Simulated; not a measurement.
Take SnSe2 in the CdI2 type structure (space group P-3m1, No. 164; a = 3.794 Å, c = 5.744 Å; layered, stacked along the Cartesian z axis) as the base. Axes: x lies along a and z along c of the hexagonal cell.

The values are results of Kohn–Sham DFT with the PBEsol-D3(BJ) functional, run with PAW and 420 eV plane waves, no spin-orbit coupling, not measurements.

Now apply this change: an isotropic linear strain of −3.00 %, atoms relaxed at fixed cell.

Problem. Predict the stress tensor and what it implies for the stiffness.

Solution. Stress of the strained cell less that of the base (GPa, compression positive):
```
    6.5     0.0     0.0
    0.0     6.5     0.0
    0.0     0.0     4.2
```

Then B = −ΔP/(ΔV/V₀) with ΔV/V₀ = -0.0873 gives secant stiffness values (nonlinear terms included at this strain): B (at held cell shape, above the free-shape value) ≈ 65 GPa.

As a check, the harmonic strain energy −½ V₀ Δσ:ε is 38 meV/atom; the computed energy rise is 34 meV/atom.

The mesh was chosen for an insulator and is coarse for the gapless case. Stability against distortions was not tested. The final runs are not spin-polarised.
